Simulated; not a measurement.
Band offsets of AlP less Si at a (110) junction, both in the zinc blende type on the lattice of Si, plain interfaces, from a 15/5 superlattice relaxed at PBE. Every level ran on that geometry; hybrids on coarser meshes.

Methods: PBE (plane waves to 420 eV, PAW); HSE06 (plane waves to 420 eV, PAW). Geometries and values that name no level are of the first. No spin–orbit coupling; PBE gaps are too small against experiment. Its k-point mesh 6×5×1, Fermi–Dirac width 0.01 eV. HSE06 ran on meshes of its own (5×4×5, 4×3×1); its edges and gaps are taken over the mesh and over extra points off it, mostly where PBE has its edges.

| level | valence offset (eV) | conduction offset (eV) | alignment |
|---|---|---|---|
| PBE | -0.88 | +0.07 | type I |
| HSE06 edges, PBE line-up | ___ | ___ | – |
| HSE06 | ___ | ___ | – |

Some entries are withheld; supply them.


- HSE06 edges, PBE line-up, valence offset (eV): -1.02
- HSE06 edges, PBE line-up, conduction offset (eV): +0.06
- HSE06, valence offset (eV): -1.01
- HSE06, conduction offset (eV): +0.07

Against the last row, PBE's valence offset differs by +0.13 eV and its conduction offset by 0.00 eV (PBE less that row).
